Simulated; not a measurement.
Starting geometry of a relaxation of a model of amorphous silicon (Si64), as a machine-learned potential (CHGNet) left it. It is a model cell: composition and starting density were chosen by hand, and all elements were melted together.

```
Si
1.0
   10.82652     0.00000     0.00000
    0.00000    10.82652     0.00000
    0.00000     0.00000    10.82652
Si
64
Direct
  0.96619   0.00766   0.79516
  0.31203   0.21391   0.49497
  0.09417   0.26837   0.59216
  0.17044   0.57733   0.33646
  0.63145   0.13513   0.39108
  0.94424   0.97196   0.40213
  0.13606   0.46262   0.67460
  0.72618   0.74230   0.75178
  0.72236   0.76210   0.38284
  0.56477   0.70459   0.23535
  0.85333   0.68601   0.06659
  0.08361   0.60048   0.83273
  0.26188   0.48278   0.15786
  0.73870   0.96041   0.47298
  0.34848   0.70371   0.64847
  0.56884   0.80112   0.88887
  0.42350   0.39044   0.55690
  0.26936   0.99515   0.92067
  0.48551   0.00064   0.88206
  0.46331   0.40586   0.20283
  0.96684   0.49768   0.35062
  0.04104   0.16309   0.27712
  0.53955   0.11434   0.05547
  0.75434   0.25546   0.71599
  0.17007   0.27884   0.13052
  0.53665   0.45731   0.87591
  0.26454   0.00756   0.55114
  0.02417   0.27013   0.96977
  0.20265   0.83063   0.05130
  0.14374   0.75639   0.69365
  0.98862   0.79111   0.54618
  0.58562   0.32473   0.04243
  0.30605   0.93118   0.21208
  0.75358   0.28227   0.49972
  0.43458   0.22199   0.31346
  0.86770   0.61800   0.85986
  0.42486   0.31713   0.76024
  0.33931   0.13324   0.14140
  0.75306   0.43316   0.84591
  0.24751   0.62788   0.98427
  0.56205   0.14917   0.74541
  0.27493   0.54148   0.52779
  0.08251   0.78421   0.34017
  0.95733   0.29699   0.42568
  0.66472   0.99599   0.19061
  0.62182   0.45144   0.49422
  0.82885   0.50522   0.18400
  0.16656   0.96283   0.73681
  0.49314   0.08105   0.55584
  0.21056   0.30625   0.81252
  0.43847   0.86976   0.53742
  0.63149   0.50820   0.28552
  0.48107   0.87644   0.32546
  0.83015   0.90640   0.66399
  0.67114   0.80093   0.07784
  0.96142   0.21653   0.75956
  0.16348   0.99380   0.36058
  0.00033   0.82776   0.13884
  0.81613   0.34623   0.03757
  0.65917   0.65045   0.56640
  0.86743   0.62454   0.49490
  0.42429   0.64371   0.85331
  0.89057   0.02015   0.18224
  0.00868   0.05252   0.00408
```

The numbers are results of PBE, scalar-relativistic without spin-orbit coupling (plane waves to 420 eV, PAW), not measurements. Sampling: one k-point at (1/4, 1/4, 1/4); Fermi-Dirac width 0.05 eV; no spin polarisation. The cell may change its shape at fixed volume.

Neighbours within Si-Si 2.70 Å count as bonded.

Task: What does the relaxation do?

Result: The energy falls by 68 meV/atom in 49 steps, and the largest force component goes from 0.64 to 0.028 eV/Å. Self-consistency was reached. Stress components of up to 1.3 GPa stay. Mean coordination at one set of cut-offs (metal atoms count anions alone where O, N, F or Cl are present): Si 4.12 to 4.06. A later run seeded with moments lost them.

Task: How do the atoms move (Å, apart from the cell's own change and a common shift)?

Result: 
| atom | dx | dy | dz |
|---|---|---|---|
| Si64 | -1.36 | -1.09 | 0.27 |
| Si63 | -0.14 | 1.37 | -0.70 |
| Si6 | -1.07 | 0.11 | -1.08 |
| Si45 | -0.35 | 0.55 | 0.70 |
| Si49 | 0.76 | -0.50 | 0.15 |
| Si5 | -0.65 | 0.45 | 0.13 |
| Si50 | 0.44 | -0.36 | 0.51 |
| Si57 | -0.65 | 0.16 | -0.05 |
| Si54 | 0.59 | -0.25 | -0.17 |
| Si35 | -0.62 | 0.17 | 0.06 |
| Si10 | 0.43 | 0.40 | 0.19 |
| Si7 | 0.34 | -0.31 | 0.38 |
| Si25 | 0.14 | 0.21 | -0.51 |
| Si31 | 0.47 | -0.17 | -0.13 |
| Si59 | -0.36 | -0.17 | 0.25 |
| Si18 | 0.19 | 0.39 | -0.15 |
| Si2 | -0.41 | 0.08 | 0.17 |
| Si9 | 0.33 | 0.21 | 0.20 |
| Si22 | 0.02 | 0.37 | -0.21 |
| Si55 | 0.38 | -0.01 | -0.16 |
| Si58 | 0.21 | -0.23 | -0.27 |
| Si14 | 0.21 | 0.14 | 0.32 |
| Si1 | -0.01 | -0.28 | 0.26 |
| Si43 | 0.27 | -0.02 | -0.24 |
| Si56 | 0.11 | -0.32 | 0.14 |
| Si29 | 0.22 | 0.15 | -0.23 |
| Si32 | -0.34 | -0.03 | 0.09 |
| Si30 | 0.33 | -0.06 | 0.05 |
| Si33 | -0.26 | -0.15 | 0.15 |
| Si27 | -0.31 | 0.03 | -0.10 |
| Si28 | -0.29 | 0.15 | -0.05 |
| Si51 | -0.27 | 0.16 | -0.08 |
| Si11 | 0.14 | -0.28 | -0.08 |
| Si15 | 0.28 | -0.10 | -0.08 |
| Si38 | -0.29 | -0.09 | -0.01 |
| Si37 | 0.24 | -0.14 | -0.04 |
| Si52 | -0.14 | 0.24 | -0.05 |
| Si19 | 0.22 | -0.05 | 0.16 |
| Si8 | 0.26 | -0.06 | -0.06 |
| Si23 | -0.16 | -0.07 | 0.21 |
| Si41 | 0.22 | -0.08 | 0.06 |
| Si36 | 0.13 | -0.19 | -0.04 |
| Si16 | 0.22 | -0.02 | -0.07 |
| Si3 | -0.18 | 0.12 | 0.05 |
| Si39 | 0.13 | -0.17 | 0.06 |
| Si47 | -0.12 | -0.14 | 0.09 |
| Si60 | 0.19 | -0.03 | 0.05 |
| Si62 | 0.19 | -0.06 | -0.03 |
| Si48 | 0.04 | -0.12 | 0.14 |
| Si24 | 0.18 | -0.01 | 0.03 |
| Si20 | -0.15 | 0.09 | 0.07 |
| Si12 | 0.14 | -0.10 | -0.06 |
| Si40 | 0.08 | 0.13 | -0.09 |
| Si61 | 0.16 | 0.00 | -0.03 |
| Si13 | -0.01 | 0.14 | -0.10 |
| Si34 | -0.15 | 0.07 | 0.00 |
| Si42 | 0.06 | -0.09 | 0.11 |
| Si53 | -0.07 | 0.12 | -0.06 |
| Si17 | -0.01 | -0.14 | -0.03 |
| Si26 | 0.12 | -0.06 | -0.05 |
| Si46 | -0.01 | 0.11 | -0.06 |
| Si44 | -0.10 | -0.07 | -0.01 |
| Si4 | 0.05 | -0.07 | 0.00 |
| Si21 | -0.03 | -0.04 | 0.03 |
